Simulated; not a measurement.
Consider TiS2 in the CdI2 type structure (space group P-3m1, No. 164; a = 3.361 Å, c = 5.522 Å; layered, stacked along the Cartesian z axis).

The other end (x = 1) is TiSe$_{2}$ in the CdI2 type structure (space group P-3m1, No. 164; layered, stacked along the Cartesian z axis): 20.54 Å³/atom, gap zero.

Method: PBE-D3(BJ) (PAW, without spin-orbit coupling).

Before the change:

The volume per atom is 18.00 Å³.

The change: Se replaces 62.5 % of the S, ordered in a cell of 12 atoms (starting symmetry Pm) and fully relaxed.

Starting cell:

```yaml
crystal:
  lattice:
    - [-3.45644, 0.00000, 0.00000]
    - [0.00000, -5.98674, 0.00000]
    - [0.00000, 0.00000, 11.35993]
  atoms:
    - { symbol: Ti, position: [0.00000, 0.00000, 0.00000] }
    - { symbol: Ti, position: [0.00000, 0.00000, 0.50000] }
    - { symbol: Ti, position: [0.50000, 0.50000, 0.00000] }
    - { symbol: Ti, position: [0.50000, 0.50000, 0.50000] }
    - { symbol: S, position: [0.00000, 0.66667, 0.12928] }
    - { symbol: S, position: [0.00000, 0.66667, 0.62928] }
    - { symbol: Se, position: [0.50000, 0.16667, 0.12928] }
    - { symbol: Se, position: [0.50000, 0.16667, 0.62928] }
    - { symbol: S, position: [0.50000, 0.83333, 0.37072] }
    - { symbol: Se, position: [0.50000, 0.83333, 0.87072] }
    - { symbol: Se, position: [0.00000, 0.33333, 0.37072] }
    - { symbol: Se, position: [0.00000, 0.33333, 0.87072] }
```

What happens to the mean first-shell distances and volume per atom?

The mean first-shell distances comes out as S–Ti 2.404 Å (end compound 2.409 Å), Se–Ti 2.544 Å (end compound 2.540 Å); the volume per atom grows by 1.68 Å³, from 18.00 Å³ to 19.68 Å³.

Each cell is one ordered arrangement of few atoms, which overstates ordering effects compared with a random alloy. Stability against distortions was not tested. The final runs are not spin-polarised. A zero or small gap of Ti4Se5S3 and TiS2 can be the functional's error rather than a property of the material.
